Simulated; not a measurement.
```
Si
1.0
   26.79742     0.00000     0.00000
   14.51527    18.94864     0.00000
    0.00000     0.00000     3.86787
Si
96
Direct
  0.13053   0.98293   0.52013
  0.06321   0.10944   0.50844
  0.12288   0.15328   0.50450
  0.05790   0.27840   0.49331
  0.00618   0.98192   0.01786
  0.93856   0.10956   0.01422
  0.99865   0.15271   0.00706
  0.93245   0.27910   0.99694
  0.99416   0.32052   0.99220
  0.93074   0.44561   0.98081
  0.86766   0.32257   0.49608
  0.80207   0.44884   0.48407
  0.37579   0.99140   0.49171
  0.31027   0.11435   0.49146
  0.37417   0.15148   0.48860
  0.30884   0.27461   0.48553
  0.25300   0.98821   0.01970
  0.18653   0.11264   0.00564
  0.24709   0.15461   0.99226
  0.18244   0.27837   0.98648
  0.24557   0.31674   0.98436
  0.18137   0.44067   0.97650
  0.11921   0.32011   0.48604
  0.05632   0.44472   0.47729
  0.11880   0.48498   0.47410
  0.06437   0.60897   0.43876
  0.13042   0.64643   0.40219
  0.07535   0.77064   0.48327
  0.99329   0.48667   0.97636
  0.93757   0.61068   0.95332
  0.00091   0.65142   0.94398
  0.94503   0.77554   0.97967
  0.00978   0.81459   0.98441
  0.94416   0.94089   0.99627
  0.88107   0.81789   0.48079
  0.81762   0.94301   0.49209
  0.62934   0.98520   0.48632
  0.56469   0.10896   0.49216
  0.62523   0.15097   0.50540
  0.55874   0.27541   0.51931
  0.50291   0.98900   0.98549
  0.43758   0.11213   0.98859
  0.50151   0.14925   0.99137
  0.43598   0.27220   0.99182
  0.49516   0.31509   0.02088
  0.42670   0.43891   0.04245
  0.37337   0.31035   0.48869
  0.30792   0.43267   0.48298
  0.36343   0.47844   0.54593
  0.28036   0.59850   0.66524
  0.41389   0.65368   0.62606
  0.33032   0.77693   0.54699
  0.24551   0.47671   0.97652
  0.19539   0.59762   0.88602
  0.29112   0.64783   0.15207
  0.20779   0.77087   0.04280
  0.26508   0.81727   0.04166
  0.19515   0.94279   0.02261
  0.14125   0.80911   0.53208
  0.07188   0.93727   0.52136
  0.87935   0.98440   0.49708
  0.81314   0.11081   0.50712
  0.87321   0.15398   0.51424
  0.80559   0.28162   0.51787
  0.75387   0.98516   0.99317
  0.68889   0.11029   0.00430
  0.74857   0.15410   0.00848
  0.68125   0.28061   0.02014
  0.73990   0.32625   0.02142
  0.67053   0.45441   0.03195
  0.61663   0.32078   0.52261
  0.54669   0.44631   0.54158
  0.60397   0.49269   0.54274
  0.52068   0.61579   0.65213
  0.61654   0.66586   0.38492
  0.56630   0.78682   0.47602
  0.48143   0.48665   0.04684
  0.39791   0.60993   0.12598
  0.53140   0.66518   0.16547
  0.44821   0.78528   0.04696
  0.50378   0.83093   0.98284
  0.43841   0.95322   0.98857
  0.38496   0.82477   0.54326
  0.31655   0.94857   0.52136
  0.86679   0.48795   0.47961
  0.81097   0.61209   0.44369
  0.87433   0.65280   0.45324
  0.81852   0.77683   0.47611
  0.73646   0.49281   0.98277
  0.68152   0.61700   0.90121
  0.74748   0.65458   0.93831
  0.69296   0.77861   0.97366
  0.75547   0.81883   0.97702
  0.69257   0.94345   0.98587
  0.63037   0.82294   0.47607
  0.56618   0.94686   0.48422
```

Relaxed with PBE.

Question: Which line defects does this cell hold, and where do they run?

Answer: Si (diamond structure), 90 degree partial dipole on the glide set: two lines along the third cell vector, Burgers vector (-2.23, 0.00, 0.00) Å and its opposite, glide plane {111}, near (x, y) = (24, 12) Å and (15, 12) Å.
